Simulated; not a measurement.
A 97-atom cell of Al on the Si site + 1 H in alpha cristobalite, charge 0, off equilibrium (a step of a relaxation). Method: PBE, PAW (plane waves to 420 eV). 2×2×2 shifted k-points, no spin polarisation. The relaxation began from host sites, with small random moves. Other starts of this defect can end lower.

```
97
Lattice="10.166 0.000 0.000 0.000 10.166 0.000 0.000 0.000 14.198" Properties=species:S:1:pos:R:3 pbc="T T T"
Al     1.158     3.856     1.554
Si     1.508     1.352    -0.178
Si     3.596     3.630     3.608
Si     4.041     1.069     5.354
O      0.473     1.232     5.881
O      1.190     0.452     1.152
O      1.327     2.884     0.203
O      2.087     3.742     3.046
O      3.014     1.306     6.595
O      3.800     2.107     4.139
O      3.867     4.650     4.840
O      4.627     3.892     2.360
Si     1.052     4.030     8.893
Si     1.489     1.491     7.123
Si     3.596     3.569    10.667
Si     4.119     0.981    12.364
O      0.504     1.028    12.788
O      1.196     0.478     8.363
O      1.319     3.018     7.653
O      2.071     3.744    10.127
O      3.064     1.166    13.570
O      3.825     2.035    11.156
O      3.848     4.578    11.919
O      4.609     3.878     9.432
Si     1.040     9.144     1.771
Si     1.487     6.603     0.039
Si     3.594     8.708     3.552
Si     4.046     6.174     5.352
O      0.492     6.347     5.892
O      1.248     5.598     1.313
O      1.290     8.127     0.532
O      2.070     8.891     3.005
O      3.035     6.438     6.595
O      3.766     7.187     4.109
O      3.860     9.723     4.790
O      4.614     8.954     2.310
Si     1.014     9.120     8.898
Si     1.512     6.592     7.133
Si     3.580     8.621    10.613
Si     4.025     6.111    12.424
O      0.468     6.269    13.005
O      1.237     5.558     8.357
O      1.305     8.112     7.661
O      2.040     8.826    10.125
O      3.020     6.425    13.661
O      3.749     7.097    11.158
O      3.931     9.628    11.832
O      4.569     8.917     9.361
Si     6.130     4.041     1.796
Si     6.619     1.484    -0.004
Si     8.660     3.699     3.651
Si     9.113     1.079     5.356
O      5.563     1.238     5.898
O      6.334     0.468     1.230
O      6.420     2.998     0.578
O      7.148     3.836     3.062
O      8.097     1.325     6.603
O      8.858     2.156     4.152
O      8.922     4.667     4.888
O      9.735     4.104     2.430
Si     6.130     4.065     8.894
Si     6.574     1.515     7.137
Si     8.675     3.564    10.655
Si     9.108     0.976    12.375
O      5.621     1.200    12.938
O      6.288     0.500     8.373
O      6.402     3.045     7.657
O      7.153     3.776    10.123
O      8.142     1.290    13.651
O      8.825     2.022    11.156
O      8.954     4.569    11.902
O      9.693     3.847     9.421
Si     6.139     9.115     1.770
Si     6.569     6.569    -0.009
Si     8.670     8.703     3.565
Si     9.120     6.202     5.404
O      5.576     6.341     5.877
O      6.303     5.554     1.229
O      6.396     8.092     0.536
O      7.150     8.857     3.018
O      8.113     6.474     6.636
O      8.859     7.189     4.137
O      8.926     9.737     4.787
O      9.692     8.959     2.331
Si     6.100     9.132     8.869
Si     6.574     6.614     7.126
Si     8.622     8.612    10.633
Si     9.124     6.093    12.432
O      5.551     6.298    12.956
O      6.301     5.594     8.360
O      6.387     8.144     7.624
O      7.101     8.802    10.104
O      8.094     6.373    13.658
O      8.837     7.094    11.180
O      8.863     9.623    11.870
O      9.653     8.912     9.409
H      0.299     5.156     2.580
```

Which atoms (counted from 1) feel the largest forces, and how much energy is released by the end of this relaxation?


```csv
atom,Fx,Fy,Fz,size (eV/Å)
H97,-2.17,-1.64,-0.81,2.83
O60,1.31,2.33,0.46,2.71
Al1,1.15,-0.04,1.11,1.60
Si3,-0.79,-0.20,-0.77,1.12
Si51,-0.49,-0.94,-0.36,1.12
O59,0.03,0.57,0.51,0.76
```
Relaxation lowers the energy by 1.73 eV.
